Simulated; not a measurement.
Start of a relaxation of rock-salt MgO (1 1 1) on 4H silicon carbide (1 0 0) (film strained to the substrate, faces as cut), prepared with a machine-learned potential:

```xyz
72
Lattice="10.1293 0.0000 0.0055 0.0000 3.0941 -0.0263 -0.8295 1.0625 24.5203" Properties=species:S:1:pos:R:3 pbc="T T T"
Si     5.0502     2.6749     2.4219
Si     0.0243     2.7598     2.3725
Si     7.7110     1.1695     1.7172
Si     2.8127     3.4218     1.1043
C      6.9662     2.7127     2.4645
C      1.9118     2.8223     2.6062
C      9.5627     1.2079     1.4017
C      4.3674     2.5570     0.6550
Si     5.1087     1.1999     5.2004
Si     0.0267     1.2202     5.1367
Si     7.6487     2.7436     4.2615
Si     2.5960     1.2805     3.5097
C      7.0078     1.2048     5.1476
C      1.9264     1.2379     5.2488
C      9.5361     2.7568     4.1893
C      4.4886     1.1611     3.4213
Si     5.1069     2.7922     7.9062
Si     0.0491     2.8094     7.8548
Si     7.6501     1.2387     6.9269
Si     2.5830     2.7871     6.1168
C      7.0057     2.7960     7.7970
C      1.9487     2.8018     7.8931
C      9.5429     1.2501     6.9480
C      4.4780     2.7592     6.1049
Si     5.1107     1.2876    10.6593
Si     0.0116     1.3266    10.6428
Si     7.6911     2.8338     9.5438
Si     2.5992     1.2616     8.7763
C      7.0132     1.2956    10.4084
C      1.9258     1.2904    10.5710
C      9.5762     2.8524     9.6485
C      4.4869     1.2559     8.8452
Si     7.7533     1.2870    12.0393
Si     2.6751     2.8424    11.3236
C      9.5369     1.4333    12.4286
C      4.5268     2.8410    11.6068
Mg     3.8692     3.3267    13.7310
Mg     9.0149     3.0300    13.8529
Mg     1.2380     1.6309    13.6953
Mg     6.3201     1.8917    13.9795
Mg     2.1621     3.3198    16.2708
Mg     7.2398     3.3733    16.3789
Mg    -0.3748     1.7546    16.3624
Mg     4.6676     1.8135    16.3685
Mg     0.4713     3.3792    18.7768
Mg     5.5517     3.4036    18.8102
Mg     8.0558     1.8537    18.8580
Mg     3.0003     1.8429    18.7828
Mg     8.9082     3.4297    21.3026
Mg     3.8894     3.4229    21.2055
Mg     6.3625     1.8879    21.3602
Mg     1.2914     1.8538    21.2022
Mg     7.2495     3.4731    23.8588
Mg     2.2154     3.3288    23.4495
Mg     4.5908     1.9976    23.9561
Mg    -0.3738     1.9381    23.9245
O      3.0082     1.7535    15.0404
O      8.0443     1.8064    15.2423
O      0.4686     3.2471    15.1235
O      5.5098     3.3463    15.1585
O      1.3216     1.8027    17.5567
O      6.3672     1.8393    17.6234
O      8.9114     3.3699    17.6181
O      3.8390     3.3741    17.5486
O     -0.3849     1.8632    20.0443
O      4.7036     1.8685    20.0302
O      7.2168     3.4235    20.0872
O      2.1555     3.3993    19.9786
O      8.0829     1.8929    22.5492
O      3.0083     1.8615    22.3475
O      5.5248     3.4405    22.5570
O      0.4751     3.4115    22.4546
```

Method: PBE (plane waves to 420 eV, PAW). No spin–orbit coupling; the runs are not spin-polarised. Its k-point mesh 3×7×1, Fermi–Dirac width 0.05 eV.

Held fixed: cell quantities a, b, gamma; free forces relaxed under 0.04 eV/Å.

**Question.** What does it relax into, and how much energy is released?

**Answer.** The energy falls by 1.648 eV, and the end has space group P1.

```xyz
72
Lattice="10.1293 -0.0001 -0.0073 0.0000 3.0940 -0.0377 -0.8604 0.9719 24.4757" Properties=species:S:1:pos:R:3 pbc="T T T"
Si     5.0632     2.6831     2.4774
Si     0.0303     2.9688     2.3139
Si     7.6030     1.2273     1.5324
Si     2.9401     3.6600     0.9623
C      6.9603     2.7908     2.4296
C      1.9387     3.0825     2.5089
C      9.5453     1.4090     1.3854
C      4.1998     2.2214     0.7882
Si     5.0983     1.3162     5.2121
Si     0.0146     1.4018     5.1107
Si     7.6228     2.8756     4.2109
Si     2.5565     1.4893     3.4675
C      6.9951     1.3412     5.1343
C      1.9130     1.4389     5.2179
C      9.5318     2.9367     4.1506
C      4.4589     1.2127     3.4399
Si     5.0865     2.9374     7.8856
Si     0.0315     2.9681     7.8109
Si     7.6270     1.3837     6.9110
Si     2.5581     2.9760     6.0849
C      6.9876     2.9421     7.7752
C      1.9266     2.9802     7.8587
C      9.5297     1.4095     6.9110
C      4.4634     2.8905     6.0898
Si     5.0653     1.4352    10.6581
Si     0.0360     1.4523    10.5546
Si     7.6347     2.9706     9.5304
Si     2.5687     1.4372     8.7687
C      6.9678     1.4332    10.4082
C      1.9211     1.4557    10.5442
C      9.5340     2.9864     9.5985
C      4.4671     1.4067     8.8158
Si     7.7376     1.4547    12.0595
Si     2.5595     3.0122    11.4269
C      9.5396     1.4811    12.3099
C      4.4711     2.9939    11.5389
Mg     3.8234     3.0758    13.7425
Mg     8.9762     3.0540    13.8468
Mg     1.2534     1.5127    13.6020
Mg     6.3579     1.5521    14.0641
Mg     2.1556     3.1089    16.2069
Mg     7.2645     3.1191    16.3668
Mg    -0.3407     1.5631    16.3052
Mg     4.6644     1.5668    16.3424
Mg     0.4617     3.1428    18.7346
Mg     5.5298     3.1457    18.7698
Mg     8.0660     1.5981    18.8108
Mg     2.9800     1.5975    18.7493
Mg     8.8879     3.1744    21.2558
Mg     3.8532     3.1797    21.1804
Mg     6.3295     1.6316    21.2870
Mg     1.2608     1.6206    21.1804
Mg     7.1634     3.2011    23.6563
Mg     2.1455     3.1706    23.3980
Mg     4.6105     1.7135    23.9215
Mg    -0.3241     1.7285    23.9053
O      3.0676     1.5440    14.9694
O      8.0741     1.5583    15.1954
O      0.4886     3.0911    15.0476
O      5.5270     3.1057    15.0766
O      1.3292     1.5798    17.5037
O      6.3699     1.5841    17.5677
O      8.9191     3.1308    17.5631
O      3.8360     3.1281    17.4918
O     -0.3986     1.6116    20.0132
O      4.6806     1.6160    19.9751
O      7.2055     3.1581    20.0337
O      2.1320     3.1585    19.9476
O      8.0547     1.6237    22.5634
O      2.9833     1.6379    22.3444
O      5.4888     3.2128    22.4634
O      0.4042     3.1848    22.4352
```
